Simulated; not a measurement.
Consider the energy of one form of RhB over another. The value is E(A) − E(B), in meV per atom.

A: RhB (NiAs type, P6₃/mmc), 4 atoms in the cell; this is a cell from a database of computed structures that this text hasn't matched to a measured one; spin state with PBE: run without spin, k-point mesh 18×18×6 on the run's own vectors.
```
RhB
1.0
    2.96791     0.00000     0.00000
   -1.48395     2.57028     0.00000
    0.00000     0.00000     5.55117
B Rh
2 2
Direct
  0.66667   0.33333   0.75000
  0.33333   0.66667   0.25000
  0.00000   0.00000   0.00000
  0.00000   0.00000   0.50000
```

B: RhB (anti-NiAs type, with boron on the Ni sites, P6₃/mmc), 4 atoms in the cell; this is a cell from a database of computed structures that this text hasn't matched to a measured one; spin state with PBE: run without spin, k-point mesh 12×12×8 on the run's own vectors.
```yaml
crystal:
  lattice:
    - [3.38135, 0.00000, 0.00000]
    - [-1.69068, 2.92834, 0.00000]
    - [0.00000, 0.00000, 4.13497]
  atoms:
    - { symbol: B, position: [0.00000, 0.00000, 0.00000] }
    - { symbol: B, position: [0.00000, 0.00000, 0.50000] }
    - { symbol: Rh, position: [0.66667, 0.33333, 0.75000] }
    - { symbol: Rh, position: [0.33333, 0.66667, 0.25000] }
```

Computed with an electronic-structure code (plane waves, PAW), its PAW set soft_1, cutoff 420 eV. The structures are at rest with PBE. Neutral cells; Fermi-Dirac smearing of at most 0.05 eV in the solids, energies taken to zero width. A dispersion term (D3(BJ), or D4 for r2SCAN) was computed beside these levels and is taken off wherever the name lacks it. No zero-point or thermal terms. No phonons were computed, so the higher form may be unstable once its symmetry is let go.

Problem. What is the computed value (PBE)?

Solution. 213 meV/atom for A less B, so RhB (anti-NiAs type, P6₃/mmc) (B) lies lower.

The program is a quantum-chemistry and plane-wave code.
